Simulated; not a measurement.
Consider a 24-atom cell of (Hf,La)(O,F)O started in the polar orthorhombic (Pca2_1) structure, site fractions Hf 0.500, La 0.500, O 0.500, F 0.500, short-range order -0.25 among the nearest mixed sites of the first mixed sublattice (0 is random, a negative value favours unlike neighbours), space group P1 at the end. Its start:

```
CELL_PARAMETERS angstrom
     -0.20456     5.42047     5.37452
      0.01694    -5.59731     5.55199
      5.62301    -5.62350    -0.00919
ATOMIC_POSITIONS crystal
  La 0.22497 0.98672 0.98331
  La 0.72912 0.49123 0.00236
  Hf 0.21716 0.51744 0.99520
  Hf 0.70923 0.02327 0.98538
  Hf 0.74724 0.98559 0.45759
  La 0.22526 0.50503 0.45924
  Hf 0.72812 0.53261 0.49772
  La 0.24634 0.00439 0.51430
  F  0.44697 0.91705 0.40276
  O  0.87770 0.46964 0.38306
  F  0.31002 0.61294 0.72406
  F  0.80405 0.11209 0.65236
  O  0.48889 0.28532 0.17241
  O  0.03480 0.88566 0.17313
  F  0.07465 0.33729 0.84154
  O  0.63011 0.83980 0.86668
  O  0.84426 0.65365 0.70819
  O  0.34900 0.14991 0.74538
  O  0.85105 0.11191 0.25075
  O  0.39899 0.59716 0.23926
  O  0.10361 0.85296 0.74606
  O  0.64728 0.34557 0.74556
  O  0.64342 0.85573 0.24516
  O  0.11976 0.37905 0.20854
```

All values below come from r2SCAN (plane waves to 500 eV, PAW). Spin–orbit coupling is left out. Its k-point mesh 4×4×4, Fermi–Dirac width 0.01 eV.

Problem. Predict the alloy's volume, bond lengths and gap.

Solution. 
```
Property                                                                                                                                                                                                                            Result
--------------------------------------------------------  --------------------------------------------------------------------------------------------------------------------------------------------------------------------------------
volume per atom                                                                                                                                                                                                                   13.19 Å³
La–O bonds (within 1.22 times the sum of covalent radii)                                                                                                                                      2.514 Å on average, from 2.333 to 2.865 (25)
Hf–O bonds (within 1.22 times the sum of covalent radii)                                                                                                                                      2.144 Å on average, from 2.016 to 2.324 (23)
F–La bonds (within 1.22 times the sum of covalent radii)                                                                                                                                      2.606 Å on average, from 2.452 to 2.944 (10)
F–Hf bonds (within 1.22 times the sum of covalent radii)                                                                                                                                       2.384 Å on average, from 2.150 to 2.797 (7)
check of the structure type                               not passed: over a tenth of the atoms count other neighbours than the ideal type within 1.2 times their shortest bond (scaled by covalent radii), so no mixing enthalpy is given
r2SCAN gap over the mesh and listed points off it                                                                                                                                                                                  4.71 eV
```
